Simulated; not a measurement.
**C_Ge in germanium**

These are PBE, PAW (plane waves to 420 eV) values and carry that method's errors. Set-up: 216-site cell; 2×2×2 shifted k-points; start: the Ge site; the functional closes the host's gap; energies good to tenths of an eV.

Neighbours after relaxation, in Å: of the C atom: Ge 2.12, Ge 2.12, Ge 2.12, Ge 2.13.

Formation energies E_f are those of the neutral cell. Chemical conditions: host crystal and elements as references (Δμ(Ge) = 0.00 eV, Δμ(C) = 0.00 eV; C taken from its element, since no compound that bounds it was computed at this level; only phases computed here count, gases as isolated molecules at 0 K). Reference phases: C: graphite, Ge: germanium.

| charge | moment (μB) | point group | largest move off a lattice site (Å) | E_f, host crystal and elements as references (eV) |
|---|---|---|---|---|
| 0 | not spin-polarised | Td | 0.37 | 2.53 |

Point groups are those of the whole cell at tolerances of 0.03 and 0.1 Å ("near" where only the looser one holds); none is given for unsettled states.

All states together cost roughly 15 core-hours.
